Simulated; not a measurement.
Start from LiCl in the rock salt structure (space group Fm-3m, No. 225).

```
CELL_PARAMETERS angstrom
      0.00000     2.53210     2.53210
      2.53210     0.00000     2.53210
      2.53210     2.53210     0.00000
ATOMIC_POSITIONS crystal
  Li 0.00000 0.00000 0.00000
  Cl 0.50000 0.50000 0.50000
```

Cartesian axes are those of the cell as printed.

Method: PBEsol (plane waves to 420 eV, PAW, no spin-orbit coupling).

Base values:

| Item | Result |
|---|---|
| Shortest interatomic distance | 2.532 Å |
| Valley order | Γ 6.35 eV; L along ⟨111⟩ 6.58 eV; X along ⟨100⟩ 7.78 eV |

Perturbation: tensile biaxial strain of 2.50 % in the plane normal to [001], as in epitaxy on a mismatched substrate; the out-of-plane cell vector and the atoms relax.

Q: Estimate the effect on the shortest interatomic distance, valley order and valence-band top at Γ.

A: The shortest interatomic distance shrinks by 0.040 Å, from 2.532 Å to 2.492 Å; the valley order (the lowest conduction-band minima on the path, energy above the VBM, named in the base's zone) becomes Γ 6.12 eV; L along [1-1-1] 6.51 eV (base: Γ 6.35 eV; L along ⟨111⟩ 6.58 eV; X along ⟨100⟩ 7.78 eV); the valence-band top at Γ (three highest levels, from the VBM) comes out as 0.00, 0.00, -0.13 eV.

The levels and masses belong to the bands next to the band gap. No phonon test of stability was made.

The program is a quantum-chemistry and plane-wave code.
